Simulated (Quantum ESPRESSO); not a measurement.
# Input and output of a self-consistent single point for Ga2S3 (Cc, 10 atoms in the cell) (Quantum ESPRESSO)

Method of the run: LDA (PZ), GBRV 1.5 ultrasoft (LDA) pseudopotentials (plane waves; Quantum ESPRESSO).

Input as run:

```fortran
&control
    calculation = 'scf',
    prefix = 'Ga2S3',
    outdir = './out',
    pseudo_dir = './',
    tprnfor = .true.,
    tstress = .true.,
/
&system
    ibrav = 0,
    nat = 10,
    ntyp = 2,
    ecutwfc = 50,
    ecutrho = 250,
    occupations = 'smearing',
    smearing = 'fd',
    degauss = 0.0036749,
/
&electrons
    conv_thr = 1.0d-10,
/
ATOMIC_SPECIES
Ga    69.7230  ga_lda_v1.4.uspp.F.UPF
S     32.0600  s_lda_v1.4.uspp.F.UPF
ATOMIC_POSITIONS alat
Ga    1.1687370694    0.0661112330    0.3549984943
Ga    0.8881440006   -0.0661112330    0.8216719454
Ga    0.5823938113    0.0965604741    0.3462156999
Ga    0.3018007425   -0.0965604741    0.8128891511
S     0.8654949383   -0.0882778818    0.4640227459
S     0.5849018695    0.0882778818    0.9306961971
S     0.2921975414   -0.0867529280    0.4556039569
S     0.0116044726    0.0867529280    0.9222774080
S     0.8578366195   -0.4090364675    0.0134401954
S     0.5772435506    0.4090364675    0.4801136465
K_POINTS automatic
3 3 2  0 0 0
CELL_PARAMETERS angstrom
   5.6150450000    -3.2276150000     0.0000000000
   5.6150450000     3.2276150000     0.0000000000
  -3.6345730000     0.0000000000     6.0449060000
```

Output (repeated stretches shortened):

```
     Message from routine setup:
     using ibrav=0 with symmetry is DISCOURAGED, use correct ibrav instead
     G-vector sticks info
     --------------------
     sticks:   dense  smooth     PW     G-vecs:    dense   smooth      PW
     Sum        2571    2061    583                98647    70655   10585

     bravais-lattice index     =            0
     lattice parameter (alat)  =      12.2390  a.u.
     unit-cell volume          =    1478.6014 (a.u.)^3
     number of atoms/cell      =           10
     number of atomic types    =            2
     number of electrons       =       112.00
     number of Kohn-Sham states=           67
     kinetic-energy cutoff     =      50.0000  Ry
     charge density cutoff     =     250.0000  Ry
     scf convergence threshold =      1.0E-10
     mixing beta               =       0.7000
     number of iterations used =            8  plain     mixing
     Exchange-correlation=  SLA  PZ   NOGX NOGC
                           (   1   1   0   0   0   0   0)

     crystal axes: (cart. coord. in units of alat)
               a(1) = (   0.866975  -0.498351   0.000000 )
               a(2) = (   0.866975   0.498351   0.000000 )
               a(3) = (  -0.561186   0.000000   0.933347 )

     reciprocal axes: (cart. coord. in units 2 pi/alat)
               b(1) = (  0.576718 -1.003309  0.346758 )
               b(2) = (  0.576718  1.003309  0.346758 )
               b(3) = ( -0.000000  0.000000  1.071413 )

     ./ga_lda_v1.4.uspp.F.UPF
     Pseudo is Ultrasoft + core correction, Zval = 19.0
     Using radial grid of  871 points,  6 beta functions with:
     Q(r) pseudized with  8 coefficients,  rinner =    1.250   1.250   1.250
                                                       1.250   1.250

     ./s_lda_v1.4.uspp.F.UPF
     Pseudo is Ultrasoft + core correction, Zval =  6.0
     Using radial grid of  907 points,  6 beta functions with:
     Q(r) pseudized with  8 coefficients,  rinner =    1.300   1.300   1.300
                                                       1.300   1.300

     atomic species   valence    mass     pseudopotential
     Ga               19.00    69.72300     Ga( 1.00)
     S                 6.00    32.06000     S ( 1.00)

      2 Sym. Ops. (no inversion) found ( 1 have fractional translation)

   Cartesian axes

     site n.     atom                  positions (alat units)
         1        Ga     tau(   1) = (   1.1687371   0.0661112   0.3549985  )
         2        Ga     tau(   2) = (   0.8881440  -0.0661112   0.8216719  )
         3        Ga     tau(   3) = (   0.5823938   0.0965605   0.3462157  )
         4        Ga     tau(   4) = (   0.3018007  -0.0965605   0.8128892  )
         5        S      tau(   5) = (   0.8654949  -0.0882779   0.4640227  )
         6        S      tau(   6) = (   0.5849019   0.0882779   0.9306962  )
         7        S      tau(   7) = (   0.2921975  -0.0867529   0.4556040  )
         8        S      tau(   8) = (   0.0116045   0.0867529   0.9222774  )
         9        S      tau(   9) = (   0.8578366  -0.4090365   0.0134402  )
        10        S      tau(  10) = (   0.5772436   0.4090365   0.4801136  )

     number of k points=     8  Fermi-Dirac smearing, width (Ry)=  0.0037
                       cart. coord. in units 2pi/alat
        k(    1) = (   0.0000000   0.0000000   0.0000000), wk =   0.1111111
        k(    2) = (   0.0000000   0.0000000  -0.5357065), wk =   0.1111111
        k(    3) = (   0.1922392   0.3344364   0.1155862), wk =   0.4444444
        k(    4) = (   0.1922392   0.3344364  -0.4201203), wk =   0.4444444
        k(    5) = (   0.3844784   0.0000000   0.2311723), wk =   0.2222222
        k(    6) = (   0.3844784   0.0000000  -0.3045342), wk =   0.2222222
        k(    7) = (  -0.0000000  -0.6688727  -0.0000000), wk =   0.2222222
        k(    8) = (  -0.0000000  -0.6688727  -0.5357065), wk =   0.2222222

     Dense  grid:    98647 G-vectors     FFT dimensions: (  64,  64,  72)

     Smooth grid:    70655 G-vectors     FFT dimensions: (  60,  60,  60)

     Initial potential from superposition of free atoms

     starting charge     107.9998, renormalised to     112.0000

     Self-consistent Calculation

     iteration #  1     ecut=    50.00 Ry     beta= 0.70
     Davidson diagonalization with overlap
     ethr =  1.00E-02,  avg # of iterations =  4.5

     total energy              =   -1796.32742962 Ry
     estimated scf accuracy    <      14.45683644 Ry

     iteration #  2     ecut=    50.00 Ry     beta= 0.70
     Davidson diagonalization with overlap
     ethr =  1.00E-02,  avg # of iterations =  3.0

     total energy              =   -1802.46520106 Ry
     estimated scf accuracy    <      14.79405773 Ry

     iteration #  3     ecut=    50.00 Ry     beta= 0.70
     Davidson diagonalization with overlap
     ethr =  1.00E-02,  avg # of iterations =  2.0

     total energy              =   -1804.86666332 Ry
     estimated scf accuracy    <       0.62353827 Ry

   [... 9 blocks of this kind left out ...]

     iteration # 13     ecut=    50.00 Ry     beta= 0.70
     Davidson diagonalization with overlap
     ethr =  3.05E-12,  avg # of iterations =  3.4

     total energy              =   -1804.92155665 Ry
     estimated scf accuracy    <          1.6E-10 Ry

     iteration # 14     ecut=    50.00 Ry     beta= 0.70
     Davidson diagonalization with overlap
     ethr =  1.45E-13,  avg # of iterations =  7.6

     End of self-consistent calculation

          k = 0.0000 0.0000 0.0000 (  8815 PWs)   bands (ev):

   -88.2023 -88.2023 -88.1873 -88.1872 -88.1839 -88.1838 -88.1826 -88.1826
   -88.1696 -88.1696 -88.1547 -88.1547  -9.3688  -9.3414  -9.3405  -9.3223
    -9.2705  -9.1145  -9.1073  -9.1043  -9.0894  -9.0838  -9.0656  -9.0534
    -9.0217  -9.0078  -9.0060  -9.0032  -8.9998  -8.9950  -8.9892  -8.9831
    -8.3710  -6.6159  -6.4133  -6.4105  -5.8135  -5.7059  -1.5223  -1.4239
    -1.2272   1.2004   1.4066   1.4114   2.0091   2.1930   2.1971   2.9453
     3.1042   3.5892   4.0646   4.3433   4.6162   4.9739   5.1370   5.6582
     7.2690   7.8827   8.5575   8.8948   9.8131  10.2563  10.6753  11.0146
    11.1048  11.3280  11.8990

          k = 0.0000 0.0000-0.5357 (  8826 PWs)   bands (ev):

   -88.2023 -88.2023 -88.1873 -88.1873 -88.1839 -88.1839 -88.1826 -88.1826
   -88.1696 -88.1696 -88.1547 -88.1547  -9.3497  -9.3497  -9.3346  -9.3346
    -9.2215  -9.2215  -9.1099  -9.1099  -9.0905  -9.0905  -9.0569  -9.0569
    -9.0195  -9.0195  -8.9999  -8.9999  -8.9976  -8.9976  -8.9839  -8.9839
    -7.6297  -7.6297  -6.4263  -6.4263  -5.7268  -5.7268  -1.2333  -1.2333
     0.5704   0.5704   1.0754   1.0754   2.0797   2.0797   2.4928   2.4928
     2.9076   2.9076   3.9546   3.9546   4.5448   4.5448   5.0655   5.0655
     8.4364   8.4364   9.2799   9.2799   9.6687   9.6687  11.0841  11.0841
    11.4378  11.4380  11.6856

   [... 6 blocks of this kind left out ...]

     the Fermi energy is     6.4800 ev

!    total energy              =   -1804.92155665 Ry
     estimated scf accuracy    <          1.9E-11 Ry
     smearing contrib. (-TS)   =      -0.00000000 Ry
     internal energy E=F+TS    =   -1804.92155665 Ry

     The total energy is F=E-TS. E is the sum of the following terms:
     one-electron contribution =   -1748.60506058 Ry
     hartree contribution      =     908.49038708 Ry
     xc contribution           =    -241.43843343 Ry
     ewald contribution        =    -723.36844972 Ry

     convergence has been achieved in  14 iterations

     Forces acting on atoms (cartesian axes, Ry/au):

     atom    1 type  1   force =    -0.00100272   -0.00028344    0.00037567
     atom    2 type  1   force =    -0.00100272    0.00028344    0.00037567
     atom    3 type  1   force =     0.00086767    0.00000451    0.00069987
     atom    4 type  1   force =     0.00086767   -0.00000451    0.00069987
     atom    5 type  2   force =    -0.00025259    0.00019982   -0.00053826
     atom    6 type  2   force =    -0.00025259   -0.00019982   -0.00053826
     atom    7 type  2   force =     0.00122888   -0.00094900   -0.00099495
     atom    8 type  2   force =     0.00122888    0.00094900   -0.00099495
     atom    9 type  2   force =    -0.00084124    0.00065433    0.00045767
     atom   10 type  2   force =    -0.00084124   -0.00065433    0.00045767

     Total force =     0.003901     Total SCF correction =     0.000013

          total   stress  (Ry/bohr**3)                   (kbar)     P=      -25.49
  -0.00016710   0.00000000   0.00000493          -24.58        0.00        0.73
   0.00000000  -0.00016983  -0.00000000            0.00      -24.98       -0.00
   0.00000493   0.00000000  -0.00018294            0.73        0.00      -26.91

   JOB DONE.
```

The run converged in 14 iterations.

The starting cell comes from a database of computed structures (which also holds hypothetical and non-ambient phases and stackings), without a prior relaxation at this level.

Cost on one core of a shared machine: roughly 3 min.
